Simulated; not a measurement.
Input:

```
CELL_PARAMETERS angstrom
      4.37319     0.00000     0.00000
      0.00000     4.37319     0.00000
      0.00000     0.00000     4.37319
ATOMIC_POSITIONS crystal
  Cs 0.00000 0.00000 0.00000
  Au 0.50000 0.50000 0.50000
```

Method: PBE, rigid bands (plane waves, PAW, scalar-relativistic). Condition of this run: functional PBE, cell relaxed with it. Geometry: cell and atoms relaxed with PBE.

Question: Predict the electron conductivity mass (n e² τ/σ) at 300 K, by direction if it differs.

Answer: 0.28 mₑ.

Question: And the band gap?

Answer: 1.08 eV at this level; semilocal functionals usually fall short of the measured gap.

Rigid bands, one relaxation time for all states, no polarons. Spin-orbit coupling is left out; where it splits the top of the valence band it changes the hole mass and lowers the gap by about a third of the splitting.

Formula and space group known from diffraction (Crystallography Open Database), not checked to be the room-temperature form: CsAu (Pm-3m).
